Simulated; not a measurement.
A geometry from early in the relaxation of a constructed model of the (100) surface of 3C silicon carbide, Si-terminated, top plane replaced by Sb, set up as 2x1 dimers but almost evenly spaced in this frame (bottom of the slab: dihydride, held).

```
CELL_PARAMETERS angstrom
      0.00000     6.19426     0.00000
     -3.09713     0.00000     0.00000
      0.00000     0.00000    25.50000
ATOMIC_POSITIONS crystal
  C  0.25000 0.00000 0.34960
  C  0.75000 0.00000 0.34960
  Si 0.25000 0.50000 0.39255
  Si 0.75000 0.50000 0.39255
  C  0.99985 0.50000 0.43550
  C  0.50006 0.50000 0.43552
  Si 0.99949 0.00000 0.47853
  Si 0.49994 0.00000 0.47862
  C  0.24917 0.00000 0.52146
  C  0.75005 0.00000 0.52186
  Si 0.24646 0.50000 0.56461
  Si 0.75236 0.50000 0.56518
  C  0.00021 0.50000 0.60840
  C  0.49842 0.50000 0.60609
  Sb 0.00827 0.00000 0.67120
  Sb 0.49629 0.00000 0.66267
  H  0.39014 0.00000 0.32124
  H  0.10986 0.00000 0.32124
  H  0.89014 0.00000 0.32124
  H  0.60986 0.00000 0.32124
```

Slab: 20 atoms, 9.1 Å thick at the start with caps and adatoms (thin: gaps and levels are the slab's own); k 5x9x1, smearing 0.025 eV, dipole-corrected; one frame; held to the start's symmetry, so lower structures may exist; no spin, no spin-orbit, no U.

Which of the free atoms feel forces over three tenths of the largest with PBE, and what are they? Held atoms (counted from 1): 1, 2, 3, 4, 17, 18, 19, 20.



| atom | Fx (eV/Å) | Fy | Fz |
|---|---|---|---|
| Sb15 | 0.00 | -0.19 | -1.46 |
| C14 | 0.00 | 0.00 | -0.76 |
| Sb16 | 0.00 | 0.14 | 0.70 |
| C13 | 0.00 | 0.07 | 0.53 |
